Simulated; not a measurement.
# Alloy series in WS2

The reference is WS2 in the 2H-MoS2 type structure (space group P6_3/mmc, No. 194; a = 3.154 Å, c = 12.137 Å; layered, stacked along the Cartesian z axis).

The other end (x = 1) is Pb2W (space group P6_3/mmc, No. 194; a hypothetical phase, not in the database extracts checked; layered, stacked along the Cartesian z axis): 24.01 Å³/atom, gap zero; this end may not be an ambient phase.

Pb replaces a fraction x of S; each row is one arrangement (x, atoms in the cell, starting space group or random), fully relaxed.

The values are results of PBE-D3(BJ), no spin-orbit coupling, not measurements.

Notes on the quantities. deviation of the volume from the linear: Vegard-type) interpolation.

```json
[
 {"case": "base", "shortest interatomic distance": "240.7 pm", "deviation of the volume from the linear": "–"},
 {"case": "x(Pb) = 0.25, 12 atoms, P2_1/m", "shortest interatomic distance": "237.0 pm", "deviation of the volume from the linear": "+0.7 %"},
 {"case": "x(Pb) = 0.5, 12 atoms, Pmma", "shortest interatomic distance": "239.1 pm", "deviation of the volume from the linear": "-2.8 %"},
 {"case": "x(Pb) = 0.625, 12 atoms, Pm", "shortest interatomic distance": "–", "deviation of the volume from the linear": "+2.2 %"},
 {"case": "x(Pb) = 0.75, 12 atoms, P2/m", "shortest interatomic distance": "245.4 pm", "deviation of the volume from the linear": "+2.0 %"}
]
```

These are small ordered cells, not random alloys; other orderings at the same x differ. With Pb and W present, leaving out spin-orbit coupling can change the band edges. Whether these cells are dynamically stable was not tested. The final runs are not spin-polarised. Pb2W changed shape or symmetry markedly on relaxing and may have left the parent's structure type. Pb2W and Pb3W2S have a high density of states at the Fermi level and may be magnetic at this level. Under x(Pb) = 0.5, 12 atoms, Pmma, x(Pb) = 0.625, 12 atoms, Pm and x(Pb) = 0.75, 12 atoms, P2/m the cell changed shape so far that it is another structure. The program warned that a D3 coordination switch lies within reach, so dispersion energies are less smooth here. The zero or small gap of PbW2S3 can change with the level of theory.
